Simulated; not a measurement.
# Ga$_{2}$Se$_{3}$ (space group Cc, No. 9)

```yaml
crystal:
  lattice:
    - [3.32476, -5.82461, 0.00000]
    - [3.32476, 5.82461, 0.00000]
    - [-2.14360, 0.00000, 6.28168]
  atoms:
    - { symbol: Ga, position: [0.78170, 0.27889, 0.50498] }
    - { symbol: Ga, position: [0.27889, 0.78170, 0.00498] }
    - { symbol: Ga, position: [0.41433, 0.58579, 0.50121] }
    - { symbol: Ga, position: [0.58579, 0.41433, 0.00121] }
    - { symbol: Se, position: [0.59329, 0.74906, 0.88919] }
    - { symbol: Se, position: [0.74906, 0.59329, 0.38919] }
    - { symbol: Se, position: [0.04624, 0.21091, 0.35826] }
    - { symbol: Se, position: [0.21091, 0.04624, 0.85826] }
    - { symbol: Se, position: [0.37728, 0.90299, 0.39396] }
    - { symbol: Se, position: [0.90299, 0.37728, 0.89396] }
```

The values are results of an electronic-structure code, PBEsol, PAW, cutoff 420 eV, no spin-orbit coupling, not measurements. k-mesh 6×6×6 (Γ-centred); smearing 0.05 eV (Fermi–Dirac).

The volume per atom comes out as 24.33 Å³, the density comes out as 5.14 g/cm³ and the band gap comes out as 1.08 eV, direct at Γ. The lowest conduction-band minima above the VBM is Γ 1.08 eV; L₂ (0, 1/2, 1/2) 1.49 eV; Y (1/2, 1/2, 0) 1.58 eV; V₂ (0, 1/2, 0) 2.34 eV and the total energy is -4752.365 eV/atom (σ→0; compares only within this code and set-up).

No phonon test of stability was made.
